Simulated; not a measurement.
Start of a relaxation of rock-salt HfN (1 1 1) on 3C silicon carbide (1 1 1) (film strained to the substrate, started from cuts of the bulks and a machine-learned relaxation; slabs C6Si6 and Hf4N4, both stoichiometric), prepared with a machine-learned potential:

```
CELL_PARAMETERS angstrom
      3.09713     0.00000     0.05424
      1.54856     2.68219     0.02490
     -0.31272    -0.02193    26.52722
ATOMIC_POSITIONS crystal
  C  0.94040 0.04230 0.06927
  C  0.27213 0.38069 0.16407
  C  0.60775 0.71882 0.25972
  C  0.93638 0.05393 0.35535
  C  0.26354 0.38671 0.45099
  C  0.58225 0.72015 0.54826
  Si 0.60890 0.70782 0.04521
  Si 0.93956 0.04678 0.14157
  Si 0.27524 0.38506 0.23602
  Si 0.60438 0.72039 0.33120
  Si 0.93220 0.05314 0.42627
  Si 0.25182 0.38654 0.52071
  Hf 0.23149 0.38957 0.64944
  Hf 0.55310 0.72517 0.75318
  Hf 0.87625 0.06073 0.85552
  Hf 0.20654 0.39477 0.95717
  N  0.57076 0.72201 0.60329
  N  0.89236 0.05746 0.70037
  N  0.21468 0.39238 0.80500
  N  0.54168 0.72729 0.90679
```

Level of theory: PBE (plane waves to 420 eV, PAW). Spin–orbit coupling is left out; the runs are not spin-polarised. Its k-point mesh 12×12×1, Fermi–Dirac width 0.05 eV.

Held fixed: cell quantities a, b, gamma; free forces relaxed under 0.04 eV/Å.

Task: What does it relax into, and how much energy is released?

Result: The energy falls by 0.812 eV, and the end has space group Cm.

```
CELL_PARAMETERS angstrom
      3.09465    -0.00064     0.13524
      1.54588     2.68150     0.11245
      0.38483     0.44344    26.32584
ATOMIC_POSITIONS crystal
  C  0.05626 0.19499 0.06573
  C  0.35758 0.49623 0.16152
  C  0.65887 0.79744 0.25786
  C  0.96008 0.09857 0.35414
  C  0.26141 0.39983 0.45033
  C  0.56203 0.70044 0.54804
  Si 0.73080 0.86958 0.04192
  Si 0.03208 0.17074 0.13795
  Si 0.33340 0.47200 0.23406
  Si 0.63466 0.77319 0.33025
  Si 0.93594 0.07440 0.42646
  Si 0.23716 0.37560 0.52261
  Hf 0.19383 0.33210 0.65185
  Hf 0.49330 0.63172 0.75424
  Hf 0.79212 0.93068 0.85784
  Hf 0.09114 0.22984 0.96095
  N  0.54274 0.68089 0.60540
  N  0.84370 0.98205 0.70276
  N  0.14234 0.28084 0.80705
  N  0.44196 0.58060 0.90844
```
